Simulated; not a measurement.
A periodic cell of Al (fcc) whose third vector is tilted, so that it holds one planar fault; atoms relaxed along the normal.

```yaml
crystal:
  lattice:
    - [4.04146, 0.00000, 0.00000]
    - [0.00000, 2.85774, 0.00000]
    - [1.34715, 0.00000, 14.28872]
  atoms:
    - { symbol: Al, position: [0.69112, 0.00000, 0.92665] }
    - { symbol: Al, position: [0.47555, 0.50000, 0.07335] }
    - { symbol: Al, position: [0.94694, 0.00000, 0.15917] }
    - { symbol: Al, position: [0.41271, 0.50000, 0.26186] }
    - { symbol: Al, position: [0.88188, 0.00000, 0.35437] }
    - { symbol: Al, position: [0.34914, 0.50000, 0.45257] }
    - { symbol: Al, position: [0.81752, 0.00000, 0.54743] }
    - { symbol: Al, position: [0.28479, 0.50000, 0.64563] }
    - { symbol: Al, position: [0.75395, 0.00000, 0.73814] }
    - { symbol: Al, position: [0.21972, 0.50000, 0.84083] }
```

k-points: Γ-centred 10×14×3 mesh; occupations: Fermi-Dirac, 0.10 eV; spin polarisation not allowed. No spin-orbit coupling.

Problem. By how much is the crystal slipped, and what fault energy does PBE give against the unslipped cell?

Solution. On the {110} plane the upper crystal moved by 4/12 of <001>, a shift of (1.35, 0.00) Å; the fault energy is 850 mJ/m² at the held height of the stack.
